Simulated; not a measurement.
## Response to strain in ZnO

Take ZnO in the wurtzite structure (space group P6_3mc, No. 186) as the base.

```yaml
crystal:
  lattice:
    - [3.23518, 0.00000, 0.00000]
    - [-1.61759, 2.80175, 0.00000]
    - [0.00000, 0.00000, 5.21141]
  atoms:
    - { symbol: Zn, position: [0.66667, 0.33333, 0.00241] }
    - { symbol: Zn, position: [0.33333, 0.66667, 0.50241] }
    - { symbol: O, position: [0.66667, 0.33333, 0.62279] }
    - { symbol: O, position: [0.33333, 0.66667, 0.12279] }
```

Cartesian axes are those of the cell as printed.

Strains are applied to the cell and any free atomic positions relax; under stress the whole cell relaxes.

Calculations: r2SCAN/PAW, no spin-orbit coupling.

Notes on the quantities. pressure: mean of the normal stresses, compression positive; energy relative to the base: free energy F.

```json
[
 {"change": "base", "pressure": "0.00 GPa", "band gap": "1.24 eV", "electron mass": "0.19 mₑ (at Γ)", "energy relative to the base": "0 meV/atom"},
 {"change": "isotropic strain +5.34 %", "pressure": "?", "band gap": "?", "electron mass": "?", "energy relative to the base": "?"},
 {"change": "uniaxial strain ε_xx = −3.46 %", "pressure": "5.56 GPa", "band gap": "1.23 eV", "electron mass": "0.20 mₑ along x, 0.20 mₑ along y, 0.19 mₑ along z (at Γ)", "energy relative to the base": "+9.5 meV/atom"},
 {"change": "uniaxial strain ε_yy = +0.73 %", "pressure": "-1.08 GPa", "band gap": "1.22 eV", "electron mass": "0.19 mₑ (at Γ)", "energy relative to the base": "+0.4 meV/atom"},
 {"change": "uniaxial stress, 1 GPa tension along x", "pressure": "–", "band gap": "1.23 eV", "electron mass": "0.19 mₑ (at Γ)", "energy relative to the base": "+0.3 meV/atom"}
]
```

Question: Some entries are withheld; estimate them.

Answer: 
- isotropic strain +5.34 %, pressure: -16.62 GPa
- isotropic strain +5.34 %, band gap: 0.99 eV
- isotropic strain +5.34 %, electron mass: 0.16 mₑ (at Γ)
- isotropic strain +5.34 %, energy relative to the base: +119 meV/atom

Effective masses come from finite differences of ±0.01 Å⁻¹. Stability under load was not tested beyond the relaxation.
